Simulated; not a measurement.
Starting structure for H2S on the 1x1 (10-10) surface of wurtzite ZnO (cut with top plane O + Zn), one in a 2x1 cell, started at the site 'hollow O-O-Zn-Zn-Zn'.

Host crystal: wurtzite ZnO, with a band gap (PBE, scalar-relativistic without spin-orbit coupling).

```yaml
crystal:
  lattice:
    - [6.55898, 0.00000, 0.00000]
    - [0.00000, 5.29379, 0.00000]
    - [0.00000, 0.00000, 28.50000]
  atoms:
    - { symbol: O, position: [0.25000, 0.37743, 0.33452] }
    - { symbol: O, position: [0.75000, 0.37743, 0.33452] }
    - { symbol: Zn, position: [0.25000, 0.03125, 0.34633] }
    - { symbol: Zn, position: [0.75000, 0.03125, 0.34633] }
    - { symbol: O, position: [0.00000, 0.87215, 0.36753] }
    - { symbol: O, position: [0.50000, 0.87215, 0.36753] }
    - { symbol: Zn, position: [0.00000, 0.49479, 0.36289] }
    - { symbol: Zn, position: [0.50000, 0.49479, 0.36289] }
    - { symbol: O, position: [0.00000, 0.37176, 0.43285] }
    - { symbol: O, position: [0.50000, 0.37176, 0.43285] }
    - { symbol: Zn, position: [0.00000, 0.99599, 0.43628] }
    - { symbol: Zn, position: [0.50000, 0.99599, 0.43628] }
    - { symbol: O, position: [0.25000, 0.87015, 0.46746] }
    - { symbol: O, position: [0.75000, 0.87015, 0.46746] }
    - { symbol: Zn, position: [0.25000, 0.49048, 0.46515] }
    - { symbol: Zn, position: [0.75000, 0.49048, 0.46515] }
    - { symbol: O, position: [0.25000, 0.37015, 0.53254] }
    - { symbol: O, position: [0.75000, 0.37015, 0.53254] }
    - { symbol: Zn, position: [0.25000, 0.99048, 0.53485] }
    - { symbol: Zn, position: [0.75000, 0.99048, 0.53485] }
    - { symbol: O, position: [0.00000, 0.87176, 0.56715] }
    - { symbol: O, position: [0.50000, 0.87176, 0.56715] }
    - { symbol: Zn, position: [0.00000, 0.49599, 0.56372] }
    - { symbol: Zn, position: [0.50000, 0.49599, 0.56372] }
    - { symbol: O, position: [0.00000, 0.37215, 0.63247] }
    - { symbol: O, position: [0.50000, 0.37215, 0.63247] }
    - { symbol: Zn, position: [0.00000, 0.99479, 0.63711] }
    - { symbol: Zn, position: [0.50000, 0.99479, 0.63711] }
    - { symbol: O, position: [0.25000, 0.87743, 0.66548] }
    - { symbol: O, position: [0.75000, 0.87743, 0.66548] }
    - { symbol: Zn, position: [0.25000, 0.53125, 0.65367] }
    - { symbol: Zn, position: [0.75000, 0.53125, 0.65367] }
    - { symbol: S, position: [0.00000, 0.65953, 0.73075] }
    - { symbol: H, position: [0.14179, 0.84276, 0.73425] }
    - { symbol: H, position: [0.14179, 0.47629, 0.73425] }
```

All values below come from PBE with D3(BJ) dispersion (plane waves to 420 eV, PAW).

Slab: 35 atoms, 9.4 Å thick at the start under the adsorbate (thin: gaps and levels are the slab's own); k 3x4x1, smearing 0.01 eV, dipole-corrected; 16 atoms held, the rest relaxed; no symmetry held; no spin, no spin-orbit, no U. Held atoms (counted from 1): 1, 2, 3, 4, 5, 6, 7, 8, 9, 10, 11, 12, 13, 14, 15, 16.

Q: Which atoms move most when this structure relaxes, how far, and what energy is gained?

A: the energy falls by 2.01 eV; the adsorbate came apart. At the end it is bonded to O + Zn. In D3-corrected PBE it is, or lies within 0.03 eV of, the lowest of the starts that converged. Moves over a fifth of the largest (Å, atoms counted from 1):

```json
[
 {"atom": "H35", "Δx": "-2.58", "Δy": "-2.80", "Δz": "-1.17"},
 {"atom": "H34", "Δx": "-1.32", "Δy": "-3.01", "Δz": "0.36"},
 {"atom": "S33", "Δx": "-1.73", "Δy": "-2.07", "Δz": "0.23"}
]
```

Path of the relaxation:

```csv
step,E − E_final (eV)
1,2.011
6,1.200
11,1.142
16,1.097
22,0.951
27,0.488
32,0.020
37,0.000
```
